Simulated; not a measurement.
A calculation on CsH (Pm-3m, No. 221; start mp-632319; another space group than a measured phase of this formula) returned lattice constant a 3.816 Å, formation enthalpy -0.245 eV/atom.

Problem. Which level of theory produced these numbers?
A) PBEsol
B) r²SCAN
C) r²SCAN-D4
D) PBE

Solution. B, r²SCAN

The others give: PBE 3.854 Å, -0.109 eV/atom; r²SCAN-D4 3.780 Å, -0.312 eV/atom; PBEsol 3.726 Å, -0.182 eV/atom.

Unless a cell is named, each level is at its own relaxed cell (PBE 28.62, PBEsol 25.87, r²SCAN 27.79, r²SCAN-D4 27.00 Å³/atom).

Caveats: the relaxation could not lower the start's symmetry, so the cell can be a saddle point above a distorted one (PBE, r²SCAN-D4, PBEsol, r²SCAN). The program's density-functional and Hartree–Fock values are scalar-relativistic unless marked +SOC, with PAW data made under PBE.

A start named mp-… is a Materials Project structure, which can be a computed phase never made.
